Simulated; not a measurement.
Starting geometry of a relaxation of a model of amorphous Si$_{30}$N$_{41}$Al, as a machine-learned potential (CHGNet) left it. It is a model cell: composition and starting density were chosen by hand, and all elements were melted together.

```
CELL_PARAMETERS angstrom
      9.31844     0.00000     0.00000
      0.00000     9.31844     0.00000
      0.00000     0.00000     9.31844
ATOMIC_POSITIONS crystal
  Si 0.64420 0.06646 0.32763
  Si 0.60053 0.32745 0.86578
  Si 0.87039 0.51770 0.83122
  Si 0.09849 0.19867 0.54639
  Si 0.75031 0.11607 0.05240
  Si 0.59277 0.11548 0.62463
  Si 0.90380 0.75063 0.24789
  Si 0.87107 0.63369 0.54784
  Si 0.33267 0.25855 0.72344
  Si 0.87061 0.20209 0.78449
  Si 0.94012 0.06506 0.30376
  Si 0.12932 0.35422 0.82324
  Si 0.84148 0.96363 0.55413
  Si 0.63722 0.59695 0.34615
  Si 0.49940 0.36524 0.12030
  Si 0.31337 0.94914 0.59589
  Si 0.11642 0.51962 0.38524
  Si 0.08213 0.56598 0.05283
  Si 0.69577 0.33677 0.37460
  Si 0.09724 0.75156 0.79820
  Si 0.85289 0.79134 0.96805
  Si 0.31304 0.77507 0.03639
  Si 0.31576 0.60752 0.65846
  Si 0.56314 0.63276 0.88906
  Si 0.04414 0.01591 0.04707
  Si 0.34371 0.72371 0.38767
  Si 0.58028 0.77559 0.60137
  Si 0.60910 0.83770 0.12811
  Si 0.33282 0.93151 0.24565
  Si 0.17407 0.29825 0.23730
  N  0.51719 0.97577 0.22552
  N  0.58894 0.43778 0.26086
  N  0.74942 0.65319 0.88682
  N  0.99509 0.05873 0.48630
  N  0.19857 0.66831 0.94234
  N  0.49618 0.64836 0.71499
  N  0.77203 0.18409 0.23658
  N  0.24946 0.22566 0.88444
  N  0.76766 0.08198 0.68130
  N  0.97819 0.65418 0.39586
  N  0.51618 0.46491 0.95828
  N  0.77814 0.96141 0.38316
  N  0.97679 0.61505 0.70369
  N  0.25993 0.96377 0.06435
  N  0.28620 0.90222 0.41989
  N  0.98042 0.91539 0.20127
  N  0.01937 0.26677 0.69921
  N  0.73248 0.92804 0.02843
  N  0.23945 0.79476 0.68806
  N  0.99873 0.88173 0.88950
  N  0.58449 0.21027 0.01582
  N  0.74649 0.49767 0.47031
  N  0.07253 0.15294 0.18848
  N  0.26061 0.59197 0.47790
  N  0.59731 0.19490 0.45346
  N  0.49422 0.76543 0.99810
  N  0.26563 0.43813 0.72094
  N  0.52022 0.70428 0.43896
  N  0.76844 0.36310 0.80126
  N  0.12116 0.33284 0.41890
  N  0.90618 0.14171 0.95755
  N  0.35039 0.27182 0.17701
  N  0.50349 0.94860 0.62661
  N  0.26592 0.13069 0.60347
  N  0.01489 0.44553 0.93174
  N  0.13843 0.47973 0.20253
  N  0.31565 0.74346 0.21317
  N  0.71184 0.71961 0.23123
  N  0.94105 0.67202 0.08897
  N  0.76913 0.78682 0.59646
  N  0.51301 0.24542 0.72707
  Al 0.35057 0.14278 0.02585
```

Computed with PBE, scalar-relativistic without spin-orbit coupling (plane waves to 420 eV, PAW). Sampling: the zone centre alone; Fermi-Dirac width 0.02 eV; no spin polarisation. The cell is held.

Cut-offs for bonds: Si-Si 2.60 Å, Si-N 2.26 Å, Si-Al 2.55 Å, N-N 1.70 Å, N-Al 2.30 Å, Al-Al 2.66 Å. Two cations that share two anions don't count as bonded, nor two that share one unless they lie closer than Si-Si 2.38 Å, Si-Al 2.48 Å, Al-Al 2.59 Å.

Problem. What does the relaxation do?

Solution. The energy falls by 5 meV/atom in 7 steps, and the largest force component goes from 1.04 to 0.024 eV/Å. The calculation finished and met its thresholds. Stress components of up to 5.1 GPa stay. Mean coordination at one set of cut-offs (metal atoms count anions alone where O, N, F or Cl are present): Si 4.07 to 4.07, N 3.07 to 3.07, Al 4.00 to 4.00.

Problem. Which 12 atoms move most, and how (Å, apart from the cell's own change and a common shift)?

Solution. 
| atom | dx | dy | dz |
|---|---|---|---|
| N50 | -0.04 | -0.02 | -0.13 |
| N46 | -0.08 | 0.06 | -0.02 |
| N53 | 0.03 | 0.02 | 0.09 |
| Si25 | 0.04 | 0.04 | 0.07 |
| N43 | 0.01 | -0.08 | -0.01 |
| N59 | 0.01 | -0.04 | 0.07 |
| N69 | 0.03 | 0.07 | -0.02 |
| N66 | 0.03 | 0.06 | 0.03 |
| N56 | 0.00 | 0.03 | -0.07 |
| Si22 | 0.01 | 0.00 | -0.07 |
| N67 | 0.05 | 0.02 | -0.05 |
| Si21 | 0.00 | 0.04 | -0.06 |
